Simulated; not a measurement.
## RbVN2 (space group I-42d, No. 122; a cell from a computed database, its experimental status unchecked)

```cif
data_N4Rb2V2
_chemical_formula_sum 'Rb2 V2 N4'
_space_group_name_H-M_alt 'P 1'
_space_group_IT_number 1
_cell_length_a 5.75894
_cell_length_b 5.75894
_cell_length_c 5.75894
_cell_angle_alpha 120.235
_cell_angle_beta 120.235
_cell_angle_gamma 89.593
loop_
_space_group_symop_operation_xyz
  'x, y, z'
loop_
_atom_site_label
_atom_site_type_symbol
_atom_site_fract_x
_atom_site_fract_y
_atom_site_fract_z
_atom_site_occupancy
Rb1 Rb 0.25000 0.75000 0.50000 1
Rb2 Rb 0.50000 0.50000 0.00000 1
V1 V 0.75000 0.25000 0.50000 1
V2 V 0.00000 0.00000 0.00000 1
N1 N 0.37500 0.07139 0.19639 1
N2 N 0.92861 0.12500 0.30361 1
N3 N 0.87500 0.17861 0.80361 1
N4 N 0.82139 0.62500 0.69639 1
```

All numbers come from PBEsol (PAW; 420 eV plane waves; no spin-orbit coupling). Γ-centred 8×8×8 mesh, Fermi–Dirac width 0.05 eV.

```json
{
  "volume_per_atom": "16.82 Å³",
  "density": "4.06 g/cm³",
  "band_gap": "0.67 eV, indirect, Γ → k = (0.125, 0.125, -0.125) in the run's primitive reciprocal basis",
  "electron_mass": "0.63 mₑ along k, 0.32 mₑ across",
  "total_energy": "-1715.629 eV/atom (σ→0; compares only within this code and set-up)"
}
```

Masses are band curvatures over ±0.01 Å⁻¹ around the edge. Along k means along the line from Γ to the band edge. No phonon test of stability was made. Seeded moments were not kept for the base. The final runs are not spin-polarised.
